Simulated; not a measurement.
# Band gap of wurtzite BN (high-pressure phase) at several levels of theory

No measured value is used here.

| level (code) | value (eV) | cell (Å³/atom) |
|---|---|---|
| LDA | 4.99 (indirect) | 5.85 |
| BLYP | 5.61 (indirect) | 5.85 |
| PBE | 5.22 (indirect) | 5.85 |
| PBE-D3(BJ) | 5.20 | 5.88 |
| r²SCAN | (withheld) | 5.85 |
| B3LYP (VWN-RPA form) | 7.28 (indirect) | 5.85 |
| Hartree–Fock | (withheld) | 5.85 |
| G0W0@HSE06 | 7.72 (indirect) | 5.91 |

Question: Complete the blanks.

Answer: 
- r²SCAN, value (eV): 5.77 (indirect)
- Hartree–Fock, value (eV): 14.46 (indirect)

Computed values are for a static lattice.  PBE-D3(BJ): the gap is read on the k mesh or supercell of the run alone and can be too large. G0W0@HSE06: GW on a hybrid start was not checked against another program. Values are at published cells, a slightly larger one for G0W0@HSE06; PBE-D3(BJ) at the level's own relaxed cell. Cutoffs and k meshes differ between the levels. The program's density-functional and Hartree–Fock values are scalar-relativistic unless marked +SOC, with PAW data made under PBE.
